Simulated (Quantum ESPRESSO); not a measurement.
## Input and output of a self-consistent single point for Ti5Cu2S10 (P-1, 17 atoms in the cell) (Quantum ESPRESSO)

Computed with PBEsol, GBRV 1.5 ultrasoft (PBESOL) pseudopotentials (plane waves; Quantum ESPRESSO 7.5).

Input:

```fortran
&CONTROL
   calculation = 'scf'
   prefix = 'scf'
   outdir = './out'
   pseudo_dir = './'
   tprnfor = .true.
   tstress = .true.
/
&SYSTEM
   ibrav = 0
   nat = 17
   ntyp = 3
   ecutwfc = 50
   ecutrho = 400
   occupations = 'smearing'
   smearing = 'marzari-vanderbilt'
   degauss = 0.0147
/
&ELECTRONS
   conv_thr = 1.0d-10
   mixing_beta = 0.7
/
ATOMIC_SPECIES
Ti    47.8670  ti_pbesol_v1.4.uspp.F.UPF
Cu    63.5460  cu_pbesol_v1.2.uspp.F.UPF
S     32.0600  s_pbesol_v1.4.uspp.F.UPF
ATOMIC_POSITIONS {crystal}
Ti    0.603640000    0.199610000    0.199530000
Ti    0.396360000    0.800390000    0.800470000
Ti    0.200730000    0.398930000    0.403260000
Ti    0.799270000    0.601070000    0.596740000
Ti    0.000000000    0.000000000    0.000000000
Cu    0.894990000    0.292250000    0.791200000
Cu    0.105010000    0.707750000    0.208800000
S     0.182510000    0.452430000    0.699980000
S     0.817490000    0.547570000    0.300020000
S     0.383150000    0.853640000    0.099430000
S     0.616850000    0.146360000    0.900570000
S     0.581450000    0.251870000    0.496710000
S     0.418550000    0.748130000    0.503290000
S     0.779550000    0.650670000    0.898440000
S     0.220450000    0.349330000    0.101560000
S     0.983010000    0.052110000    0.300300000
S     0.016990000    0.947890000    0.699700000
K_POINTS {automatic}
4 3 3  0 0 0
CELL_PARAMETERS {angstrom}
   5.890180000     0.000000000     0.000000000
  -0.023449000     6.812970000     0.000000000
  -2.933983000    -2.533362000     7.373278000
```

Output (repeated stretches shortened):

```
     Message from routine setup:
     using ibrav=0 with symmetry is DISCOURAGED, use correct ibrav instead
     G-vector sticks info
     --------------------
     sticks:   dense  smooth     PW     G-vecs:    dense   smooth      PW
     Sum        4557    2275    639               269665    95327   14003

     bravais-lattice index     =            0
     lattice parameter (alat)  =      11.1308  a.u.
     unit-cell volume          =    1996.7434 (a.u.)^3
     number of atoms/cell      =           17
     number of atomic types    =            3
     number of electrons       =       158.00
     number of Kohn-Sham states=           95
     kinetic-energy cutoff     =      50.0000  Ry
     charge density cutoff     =     400.0000  Ry
     scf convergence threshold =      1.0E-10
     mixing beta               =       0.7000
     number of iterations used =            8  plain     mixing
     Exchange-correlation= SLA  PW   PSX  PSC
                           (   1   4  10   8   0   0   0)

     crystal axes: (cart. coord. in units of alat)
               a(1) = (   1.000000   0.000000   0.000000 )
               a(2) = (  -0.003981   1.156666   0.000000 )
               a(3) = (  -0.498114  -0.430099   1.251792 )

     reciprocal axes: (cart. coord. in units 2 pi/alat)
               b(1) = (  1.000000  0.003442  0.399104 )
               b(2) = ( -0.000000  0.864554  0.297049 )
               b(3) = (  0.000000 -0.000000  0.798855 )

     ./ti_pbesol_v1.4.uspp.F.UPF
     Pseudo is Ultrasoft + core correction, Zval = 12.0
     Using radial grid of  851 points,  6 beta functions with:
     Q(r) pseudized with  6 coefficients,  rinner =    1.000   1.000   1.000
                                                       1.000   1.000

     ./cu_pbesol_v1.2.uspp.F.UPF
     Pseudo is Ultrasoft + core correction, Zval = 19.0
     Using radial grid of  867 points,  6 beta functions with:
   [... lines left out ...]
        11        S      tau(  11) = (   0.1676805  -0.2180449   1.1273260  )
        12        S      tau(  12) = (   0.3330289   0.0776948   0.6217774  )
        13        S      tau(  13) = (   0.1648757   0.6488718   0.6300142  )
        14        S      tau(  14) = (   0.3294338   0.3661894   1.1246597  )
        15        S      tau(  15) = (   0.1684708   0.3603772   0.1271320  )
        16        S      tau(  16) = (   0.8332188  -0.0688849   0.3759130  )
        17        S      tau(  17) = (  -0.3353142   0.7954515   0.8758786  )

     number of k points=    19  Marzari-Vanderbilt smearing, width (Ry)=  0.0147
                       cart. coord. in units 2pi/alat
        k(    1) = (   0.0000000   0.0000000   0.0000000), wk =   0.0555556
        k(    2) = (   0.0000000   0.0000000   0.2662850), wk =   0.1111111
        k(    3) = (   0.0000000   0.2881846   0.0990165), wk =   0.1111111
   [... 16 lines left out ...]

     Dense  grid:   269665 G-vectors     FFT dimensions: (  72,  81, 108)

     Smooth grid:    95327 G-vectors     FFT dimensions: (  54,  60,  72)

     Initial potential from superposition of free atoms

     starting charge     150.9994, renormalised to     158.0000

     negative rho (up, down):  5.985E-03 0.000E+00
     Self-consistent Calculation

     iteration #  1     ecut=    50.00 Ry     beta= 0.70
     Davidson diagonalization with overlap
     ethr =  1.00E-02,  avg # of iterations =  4.1

     total energy              =   -1502.54515792 Ry
     estimated scf accuracy    <     167.16705337 Ry

     iteration #  2     ecut=    50.00 Ry     beta= 0.70
     Davidson diagonalization with overlap
     ethr =  1.00E-02,  avg # of iterations = 10.1

     negative rho (up, down):  5.505E-05 0.000E+00

     total energy              =   -1474.42744009 Ry
     estimated scf accuracy    <    1515.37420554 Ry

     iteration #  3     ecut=    50.00 Ry     beta= 0.70
     Davidson diagonalization with overlap
     ethr =  1.00E-02,  avg # of iterations =  8.8

     negative rho (up, down):  2.862E-04 0.000E+00

     total energy              =   -1649.95516079 Ry
     estimated scf accuracy    <      93.42467411 Ry

   [... 30 blocks of this kind left out ...]

     iteration # 34     ecut=    50.00 Ry     beta= 0.70
     Davidson diagonalization with overlap
     ethr =  3.61E-13,  avg # of iterations =  2.0

     negative rho (up, down):  3.418E-03 0.000E+00

     total energy              =   -1644.39241659 Ry
     estimated scf accuracy    <          2.7E-10 Ry

     iteration # 35     ecut=    50.00 Ry     beta= 0.70
     Davidson diagonalization with overlap
     ethr =  1.74E-13,  avg # of iterations =  3.9

     negative rho (up, down):  3.418E-03 0.000E+00
     End of self-consistent calculation

          k = 0.0000 0.0000 0.0000 ( 11927 PWs)   bands (ev):

  -102.5664-102.5664 -60.2019 -60.2019 -60.0966 -60.0965 -60.0940 -60.0938
   -47.9970 -47.9596 -47.9526 -47.9208 -47.9183 -24.4041 -24.3993 -24.3852
   -24.3599 -24.3403 -24.3316 -24.3189 -24.3144 -24.2935 -24.2906 -24.2756
   -24.2687 -24.2585 -24.2365 -24.2324  -4.9314  -3.5607  -3.4884  -3.3783
    -3.2931  -3.2697  -3.0777  -3.0531  -2.9684  -2.9377   2.7901   3.4848
     3.8144   4.0291   4.3814   4.3902   4.4148   4.5803   4.6758   5.2005
     5.3543   5.3729   5.3965   5.5041   5.5101   5.6487   5.7666   6.1364
     6.2571   6.2894   6.3038   6.3955   6.4418   6.5310   6.6344   6.6585
     6.8461   7.0730   7.1347   7.1476   7.2034   7.2372   7.5586   7.8371
     7.8993   7.9866   8.3372   8.4676   8.9304   8.9430   9.8248   9.8362
    10.0237  10.0794  10.0854  10.1858  10.1931  10.3259  10.4498  10.8891
    10.8933  11.0591  11.0900  11.1013  11.1877  11.8392  11.9339

          k = 0.0000 0.0000 0.2663 ( 11951 PWs)   bands (ev):

  -102.5664-102.5664 -60.2019 -60.2019 -60.0966 -60.0965 -60.0940 -60.0938
   -47.9969 -47.9597 -47.9525 -47.9212 -47.9180 -24.4103 -24.4050 -24.3714
   -24.3594 -24.3411 -24.3319 -24.3281 -24.3041 -24.2912 -24.2822 -24.2754
   -24.2734 -24.2671 -24.2378 -24.2312  -4.7315  -4.1750  -3.4362  -3.3730
    -3.1545  -3.1069  -3.0823  -3.0126  -2.9446  -2.9406   2.9912   3.4598
     3.9015   4.0835   4.2738   4.3938   4.4087   4.6051   4.7184   5.1246
     5.1934   5.3059   5.4043   5.4685   5.5347   5.7478   5.7619   5.9794
     6.0551   6.1978   6.3268   6.3828   6.5274   6.5869   6.6794   6.9302
     6.9588   7.0307   7.0556   7.1149   7.1728   7.3384   7.4861   7.7620
     7.8518   8.1418   8.1708   8.4210   8.5339   8.6887   9.6208   9.9792
    10.0373  10.1304  10.2559  10.3333  10.3822  10.4524  10.5002  10.6926
    10.7462  10.8851  10.9923  11.0534  11.2626  12.0367  12.1127

   [... 17 blocks of this kind left out ...]

     the Fermi energy is     9.5658 ev

!    total energy              =   -1644.39241659 Ry
     estimated scf accuracy    <          6.9E-12 Ry
   [... lines left out ...]
     atom    6 type  2   force =    -0.00024674   -0.00141311   -0.00295303
     atom    7 type  2   force =     0.00024674    0.00141311    0.00295303
     atom    8 type  3   force =    -0.00110755    0.00478194   -0.00304244
     atom    9 type  3   force =     0.00110755   -0.00478194    0.00304244
     atom   10 type  3   force =    -0.00094897    0.00403379   -0.00184398
     atom   11 type  3   force =     0.00094897   -0.00403379    0.00184398
     atom   12 type  3   force =     0.00144594    0.00453830   -0.00153498
     atom   13 type  3   force =    -0.00144594   -0.00453830    0.00153498
     atom   14 type  3   force =     0.00197463    0.00067103   -0.00018023
     atom   15 type  3   force =    -0.00197463   -0.00067103    0.00018023
     atom   16 type  3   force =     0.00050202    0.00431961   -0.00384756
     atom   17 type  3   force =    -0.00050202   -0.00431961    0.00384756

     Total force =     0.016716     Total SCF correction =     0.000009

     negative rho (up, down):  3.418E-03 0.000E+00
          total   stress  (Ry/bohr**3)                   (kbar)     P=      -42.82
  -0.00028306  -0.00000785   0.00000987          -41.64       -1.16        1.45
  -0.00000785  -0.00029703   0.00000451           -1.16      -43.69        0.66
   0.00000987   0.00000451  -0.00029320            1.45        0.66      -43.13

   JOB DONE.
```

The run converged in 35 iterations.

The starting cell comes from a database of computed structures (which also holds hypothetical and non-ambient phases and stackings), without a prior relaxation at this level. Spin polarisation is off, so a magnetic state, if there is one, cannot be reached. With a pressure of about -4 GPa the cell is away from its equilibrium volume at this level.

Cost on one core of a shared machine: roughly 50 min.
